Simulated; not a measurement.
# HgBr (I4/mmm, No. 139): band gap by level of theory

No measured value is used here.

```tsv
level (code)	value (eV)	cell (Å³/atom)
LDA	1.49	27.57
PBEsol	1.85	29.70
r²SCAN	2.49	31.62
r²SCAN-D4	2.34	30.66
r²SCAN+rVV10	2.18	29.87
HSE06	3.49	34.19
PBE0	3.73	31.62
```

Computed values are for a static lattice. Spin–orbit coupling is included only where a level's name says +SOC; with heavier elements it mostly lowers gaps and can invert bands.  LDA, PBEsol, r²SCAN, r²SCAN-D4, r²SCAN+rVV10, HSE06, PBE0: the gap is read on the k mesh or supercell of the run alone and can be too large. Values are at the level's own relaxed cell; PBE0 at the r²SCAN cell. K meshes differ between the levels. The program's density-functional and Hartree–Fock values are scalar-relativistic unless marked +SOC, with PAW data made under PBE.

The program is an electronic-structure code.
